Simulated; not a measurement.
The reference is CdS in the wurtzite structure (space group P6_3mc, No. 186).

```
CdS
1.0
    4.19625     0.00000     0.00000
   -2.09812     3.63406     0.00000
    0.00000     0.00000     6.82952
Cd S
2 2
Direct
  0.66667   0.33333   0.49977
  0.33333   0.66667   0.99977
  0.66667   0.33333   0.12323
  0.33333   0.66667   0.62323
```

Cartesian axes are those of the cell as printed.

All numbers come from PBE/PAW, without spin-orbit coupling.

Base values:

The valence-band top at Γ is 0.00, 0.00, -0.04 eV and the shortest interatomic distance is 2.565 Å.

Now apply this change: a pure shear with ε_xz = ε_zx = 0.0133; the atoms relax in the strained cell.

Task: Estimate the effect on the valence-band top at Γ, energy relative to the base, shortest interatomic distance and stress.

Result: The valence-band top at Γ (three highest levels, from the VBM) becomes 0.00, -0.03, -0.09 eV (base: 0.00, 0.00, -0.04 eV); the energy goes up by 0.9 meV/atom; the shortest interatomic distance drops by 0.002 Å to 2.563 Å; the stress (xx, yy, zz, yz, xz, xy; compression positive) amounts to (-0.02, 0.00, -0.01, 0.00, -0.40, 0.00) GPa.

The levels and masses belong to the bands next to the band gap. Stability against distortions was not tested.
